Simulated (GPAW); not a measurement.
GPAW is run on Pd (Fm-3m, 1 atom in the cell), and the run fails. The aim is a self-consistent single point with DFT PBE, plane waves, GPAW PAW datasets PBE (gpaw-data 1.0.1).

Cell that was meant: a = 2.7976 Å, b = 2.7976 Å, c = 2.7976 Å, α = 60.00°, β = 60.00°, γ = 60.00°.

Part of the input:

```python
            mode={'name': 'pw', 'ecut': 600},
            xc='PBE',
            kpts={'size': (16, 16, 16), 'gamma': True},
            occupations={'name': 'fermi-dirac', 'width': 298.15},
            nbands=-7,
            symmetry={'symmorphic': False, 'tolerance': 0.0005},
            maxiter=40)

atoms.calc = calc
```

Output (repeated stretches shortened):

```
     iter     time        total  log10-change:  magmom
                         energy   eigst   dens
iter:   1 --:--:-- -2817.687732                   +0.9870
iter:   2 --:--:-- -2828.269498   +1.41  -0.53    +0.3017
iter:   3 --:--:-- -2823.339250   +0.42  -0.43    +0.3217
iter:   4 --:--:-- -2830.944501   +1.51  -0.40    +0.1895
iter:   5 --:--:-- -2862.817219   +1.21  -0.58    +0.0942
   [... 10 lines left out ...]
iter:  16 --:--:-- -2910.674999   -1.90  -2.27    +0.0000
iter:  17 --:--:-- -2910.749211   -2.10  -2.32    +0.0000
iter:  18 --:--:-- -2910.739347   -2.26  -2.39    +0.0000
   [... lines left out ...]

Did not converge!

Here are some tips:

1) Make sure the geometry and spin-state is physically sound.
2) Use less aggressive density mixing.
3) Solve the eigenvalue problem more accurately at each scf-step.
4) Use a smoother distribution function for the occupation numbers.
5) Try adding more empty states.
6) Use enough k-points.
7) Don't let your structure optimization algorithm take too large steps.
8) Solve the Poisson equation more accurately.
9) Better initial guess for the wave functions.

See details here:

    https://gpaw.readthedocs.io/documentation/convergence.html
Traceback (most recent call last):
   [... frames left out ...]
gpaw.KohnShamConvergenceError: Did not converge!  See text output for help.
```

What is wrong, and how is it fixed?

The fault is the smearing width. 298.15 is room temperature in kelvin, but GPAW reads the width in eV, so the electrons are smeared over hundreds of eV and the few bands in the run can't hold such a distribution. To fix it, give a small width in eV, such as 0.1. The run ended unconverged after 40 iterations.

An input that runs soundly differs in these lines (not the only fix; some lines may just follow from the change or write a value another way):
```diff
-            occupations={'name': 'fermi-dirac', 'width': 298.15},
+            occupations={'name': 'fermi-dirac', 'width': 0.1},
-            maxiter=40)
+            maxiter=100)
```

With that input, the run converged in 13 iterations: free energy E − TS (from the program's reference atoms) -3.9150 eV; Fermi level (on the code's own zero) 8.76 eV; pressure -1.33 GPa; size of the cell's spin moment 0.00 μB (DFT PBE, plane waves, GPAW PAW datasets PBE (gpaw-data 1.0.1)).

On the sound input: the starting cell comes from a database of computed structures (which also holds hypothetical and non-ambient phases and stackings), without a prior relaxation at this level. Its lattice was rescaled by a random factor within 2.5 % of one. The starting moments vanished: the run ended non-magnetic.
